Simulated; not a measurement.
Starting structure for the (113) surface of germanium, from a spin-polarised start, 1 pair of surface atoms bonded, H on both atoms of one pair (paired Ge at depth 0.0 Å) alone (bottom of the slab: built like the top, H on every dangling bond, free).

```
CELL_PARAMETERS angstrom
      8.14587     0.00000     0.00000
      2.03647     6.75420     0.00000
      0.00000     0.00000    30.00000
ATOMIC_POSITIONS crystal
  Ge 0.09679 0.00000 0.31909
  Ge 0.40321 0.00000 0.31909
  Ge 0.40909 0.36364 0.33357
  Ge 0.90909 0.36364 0.33357
  Ge 0.13636 0.45455 0.37698
  Ge 0.63636 0.45455 0.37698
  Ge 0.54545 0.81818 0.39146
  Ge 0.04545 0.81818 0.39146
  Ge 0.27273 0.90909 0.43487
  Ge 0.77273 0.90909 0.43487
  Ge 0.68182 0.27273 0.44935
  Ge 0.18182 0.27273 0.44935
  Ge 0.40909 0.36364 0.49276
  Ge 0.90909 0.36364 0.49276
  Ge 0.81818 0.72727 0.50724
  Ge 0.31818 0.72727 0.50724
  Ge 0.54545 0.81818 0.55065
  Ge 0.04545 0.81818 0.55065
  Ge 0.95455 0.18182 0.56513
  Ge 0.45455 0.18182 0.56513
  Ge 0.68182 0.27273 0.60854
  Ge 0.18182 0.27273 0.60854
  Ge 0.09091 0.63636 0.62302
  Ge 0.59091 0.63636 0.62302
  Ge 0.81818 0.72727 0.66643
  Ge 0.31818 0.72727 0.66643
  Ge 0.13048 0.09091 0.68091
  Ge 0.82407 0.09091 0.68091
  H  0.05757 0.93942 0.27077
  H  0.47272 0.93942 0.27077
  H  0.38048 0.47809 0.28802
  H  0.88048 0.47809 0.28802
  H  0.16971 0.15149 0.72923
  H  0.75455 0.15149 0.72923
```

The numbers are results of PBE (plane waves to 420 eV, PAW), not measurements.

Set-up: 34 atoms, 13.8 Å thick at the start with caps and adatoms (thin: gaps and levels are the slab's own); mesh 4x4x1; 0.025 eV smearing; dipole correction on; 4 atoms held, the rest relaxed; no symmetry held; spin-polarised from one start with parallel moments (other orders not tried), no spin-orbit, no U. Held atoms (counted from 1): 13, 14, 15, 16.

**Question.** Which atoms move most when this structure relaxes, how far, and what energy is gained?

**Answer.** the energy falls by 0.74 eV. The run ends with a moment of 1.9 μB a cell, a value that depends on the mesh. In PBE it lies 0.18 eV a 1x1 cell over the lowest computed structure of the same composition (1 pair of surface atoms bonded, H on all but both atoms of one pair (paired Ge at depth 0.0 Å)). Moves over a fifth of the largest (Å, atoms counted from 1):

| atom | Δx | Δy | Δz |
|---|---|---|---|
| H33 | 0.14 | 0.18 | -0.32 |
| H29 | -0.14 | -0.12 | 0.29 |
| H34 | -0.06 | 0.19 | -0.26 |
| H30 | 0.06 | -0.13 | 0.23 |
| Ge1 | -0.03 | 0.08 | 0.16 |
| Ge27 | 0.03 | -0.07 | -0.16 |
| Ge2 | 0.01 | 0.04 | 0.14 |
| Ge28 | -0.01 | -0.05 | -0.14 |
| Ge5 | 0.02 | 0.11 | 0.06 |
| Ge24 | 0.02 | 0.09 | 0.09 |
| H31 | -0.08 | -0.09 | 0.04 |
| Ge3 | -0.08 | -0.06 | 0.04 |
| Ge4 | 0.08 | -0.01 | 0.06 |
| H32 | 0.08 | -0.03 | 0.07 |
| Ge6 | -0.02 | -0.09 | -0.05 |
| Ge7 | -0.06 | -0.06 | -0.05 |
| Ge25 | 0.08 | 0.03 | 0.04 |
| Ge8 | 0.05 | 0.07 | 0.03 |
| Ge21 | 0.06 | 0.06 | 0.05 |
| Ge23 | -0.02 | -0.09 | -0.01 |
| Ge22 | -0.05 | -0.06 | -0.04 |
| Ge26 | -0.08 | 0.00 | 0.00 |

Path of the relaxation:

| step | E − E_final (eV) | largest force component (eV/Å) |
|---|---|---|
| 1 | 0.738 | 0.691 |
| 2 | 0.091 | 0.412 |
| 3 | 0.008 | 0.095 |
| 4 | 0.004 | 0.053 |
| 5 | 0.000 | 0.014 |
